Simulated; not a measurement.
Point defects in BN

The reference is a 16-atom supercell of BN in the h-BN type structure (space group P6_3/mmc, No. 194; layered, stacked along the Cartesian z axis) at its relaxed geometry.

```yaml
crystal:
  lattice:
    - [5.01288, 0.00000, 0.00000]
    - [-2.50644, 4.34128, 0.00000]
    - [-1.25322, -2.17064, 6.61469]
  atoms:
    - { symbol: B, position: [0.29167, 0.45833, 0.25000] }
    - { symbol: B, position: [0.29167, 0.95833, 0.25000] }
    - { symbol: B, position: [0.79167, 0.45833, 0.25000] }
    - { symbol: B, position: [0.79167, 0.95833, 0.25000] }
    - { symbol: B, position: [0.70833, 0.54167, 0.75000] }
    - { symbol: B, position: [0.70833, 0.04167, 0.75000] }
    - { symbol: B, position: [0.20833, 0.54167, 0.75000] }
    - { symbol: B, position: [0.20833, 0.04167, 0.75000] }
    - { symbol: N, position: [0.54167, 0.70833, 0.75000] }
    - { symbol: N, position: [0.54167, 0.20833, 0.75000] }
    - { symbol: N, position: [0.04167, 0.70833, 0.75000] }
    - { symbol: N, position: [0.04167, 0.20833, 0.75000] }
    - { symbol: N, position: [0.45833, 0.29167, 0.25000] }
    - { symbol: N, position: [0.45833, 0.79167, 0.25000] }
    - { symbol: N, position: [0.95833, 0.29167, 0.25000] }
    - { symbol: N, position: [0.95833, 0.79167, 0.25000] }
```

One neutral defect a cell, atoms relaxed at fixed cell.

Method: PBE-D3(BJ), PAW, cutoff 420 eV, spin-orbit coupling left out.

| variant | largest displacement of a host atom from its site in the perfect cell | pressure |
|---|---|---|
| perfect supercell | – | 0.0 GPa |
| N vacancy, symmetric start | 0.03 Å | -5.2 GPa |
| Li interstitial (started 1.99 Å from the nearest host atom) | 0.65 Å | 3.9 GPa |
| N interstitial (started 1.99 Å from the nearest host atom) | 0.29 Å | 4.9 GPa |

The magnetic state is the one reached from the starting moments; the real material's order can differ, and small cells can't hold many antiferromagnetic ones. The cell is small, so the values are those of an ordered compound at a high defect concentration; dilute-limit values will differ. With the Li interstitial, the boron atoms of one layer all moved by nearly the same amount in the same direction: the large displacement is mostly a sliding of the layer, not a local distortion around Li. A case with no gap was solved on a k-mesh chosen for an insulator, which is coarse for it. Defects with a symmetric start kept the site's symmetry and may sit on a saddle; the others started slightly shaken. Starting moments died away, wholly or in part, for Li interstitial (started 1.99 Å from the nearest host atom); another magnetic solution may exist. The program warned that a D3 coordination switch lies within reach, so dispersion energies are less smooth here.
